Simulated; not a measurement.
# Response to strain in GaAs

The parent structure is GaAs in the zinc blende structure (space group F-43m, No. 216; a = 5.603 Å). Axes: x, y, z lie along the cube axes.

Strains are applied to the cell and any free atomic positions relax.

Calculations: LDA, spin-orbit coupling left out.

Candidates:
(a) uniaxial strain ε_zz = −2.50 %
(b) uniaxial strain ε_zz = +0.50 %
(c) uniaxial strain ε_zz = +3.00 %
(d) uniaxial strain ε_zz = −1.00 %
(e) uniaxial strain ε_zz = −1.50 %

Notes on the quantities. energy relative to the base: free energy F.

Problem. Order them by energy relative to the base, lowest first.

Solution. (b) uniaxial strain ε_zz = +0.50 % (+0.2 meV/atom), (d) uniaxial strain ε_zz = −1.00 % (+0.8 meV/atom), (e) uniaxial strain ε_zz = −1.50 % (+1.8 meV/atom), (a) uniaxial strain ε_zz = −2.50 % (+5.1 meV/atom), (c) uniaxial strain ε_zz = +3.00 % (+7.0 meV/atom)

No phonon test of stability was made.
